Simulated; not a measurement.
Al-slab (√7×√7) on hBN (3×3), started at antiparallel, shifted by (1/3,2/3) (layers strained to one cell); the local minimum reached from a spacing of 2.1 Å, and another start can end elsewhere

Method: PBE+D3(BJ) (plane waves to 420 eV, PAW). No spin–orbit coupling. Its k-point mesh 5×5×1, Fermi–Dirac width 0.05 eV. A dipole correction is on.

The gap between facing atomic planes is 3.51 Å and the step of the vacuum level across the stack (top less bottom) is +0.49 eV. The in-plane strain of Al-slab against the same thin slab relaxed alone comes out as +3.2 %, the interaction energy of the frozen layers comes out as -18.4 meV/Å² and the end of the far start of the same cell comes out as spacing 3.52 Å, energy 0.0 meV/Å² against this one. The interaction energy without the D3 term at this geometry is +2.7 meV/Å², the work functions of the lower and upper faces is 3.47 and 3.96 eV and the electron and hole barriers of hBN, by shifting the isolated sheet's edges rigidly with the potential inside it comes out as 2.26 and 2.41 eV. The work function of the free Al-slab face is 3.99 eV and the electron barrier by the Schottky–Mott rule, from the layers frozen as in the stack comes out as 2.87 eV.

```yaml
crystal:
  lattice:
    - [7.52646, 0.00000, 0.00000]
    - [-3.76323, 6.51810, 0.00000]
    - [0.00000, 0.00000, 28.06300]
  atoms:
    - { symbol: B, position: [0.11102, 0.22222, 0.30874] }
    - { symbol: B, position: [0.11118, 0.55560, 0.30898] }
    - { symbol: B, position: [0.11120, 0.88898, 0.30874] }
    - { symbol: B, position: [0.44439, 0.22227, 0.30904] }
    - { symbol: B, position: [0.44440, 0.55558, 0.30898] }
    - { symbol: B, position: [0.44442, 0.88882, 0.30898] }
    - { symbol: B, position: [0.77773, 0.22211, 0.30904] }
    - { symbol: B, position: [0.77789, 0.55561, 0.30904] }
    - { symbol: B, position: [0.77778, 0.88880, 0.30874] }
    - { symbol: N, position: [0.22223, 0.11123, 0.30849] }
    - { symbol: N, position: [0.22218, 0.44444, 0.30864] }
    - { symbol: N, position: [0.22227, 0.77782, 0.30864] }
    - { symbol: N, position: [0.55548, 0.11110, 0.30896] }
    - { symbol: N, position: [0.55562, 0.44452, 0.30896] }
    - { symbol: N, position: [0.55556, 0.77773, 0.30864] }
    - { symbol: N, position: [0.88877, 0.11100, 0.30849] }
    - { symbol: N, position: [0.88890, 0.44438, 0.30896] }
    - { symbol: N, position: [0.88900, 0.77777, 0.30849] }
    - { symbol: Al, position: [0.19044, 0.23789, 0.43437] }
    - { symbol: Al, position: [0.33333, 0.66667, 0.43434] }
    - { symbol: Al, position: [0.47712, 0.09505, 0.43413] }
    - { symbol: Al, position: [0.61793, 0.52288, 0.43413] }
    - { symbol: Al, position: [0.76211, 0.95255, 0.43437] }
    - { symbol: Al, position: [0.90495, 0.38207, 0.43413] }
    - { symbol: Al, position: [0.04745, 0.80956, 0.43437] }
    - { symbol: Al, position: [0.00000, 0.00000, 0.51664] }
    - { symbol: Al, position: [0.14272, 0.42855, 0.51661] }
    - { symbol: Al, position: [0.28583, 0.85728, 0.51661] }
    - { symbol: Al, position: [0.42858, 0.28557, 0.51659] }
    - { symbol: Al, position: [0.57145, 0.71417, 0.51661] }
    - { symbol: Al, position: [0.71443, 0.14301, 0.51659] }
    - { symbol: Al, position: [0.85699, 0.57142, 0.51659] }
    - { symbol: Al, position: [0.95238, 0.19048, 0.59636] }
    - { symbol: Al, position: [0.09524, 0.61905, 0.59633] }
    - { symbol: Al, position: [0.23810, 0.04762, 0.59636] }
    - { symbol: Al, position: [0.38095, 0.47619, 0.59633] }
    - { symbol: Al, position: [0.52381, 0.90476, 0.59633] }
    - { symbol: Al, position: [0.66667, 0.33333, 0.59636] }
    - { symbol: Al, position: [0.80952, 0.76190, 0.59636] }
    - { symbol: Al, position: [0.19048, 0.23810, 0.67884] }
    - { symbol: Al, position: [0.33333, 0.66667, 0.67885] }
    - { symbol: Al, position: [0.47619, 0.09524, 0.67884] }
    - { symbol: Al, position: [0.61905, 0.52381, 0.67884] }
    - { symbol: Al, position: [0.76190, 0.95238, 0.67884] }
    - { symbol: Al, position: [0.90476, 0.38095, 0.67884] }
    - { symbol: Al, position: [0.04762, 0.80952, 0.67884] }
```
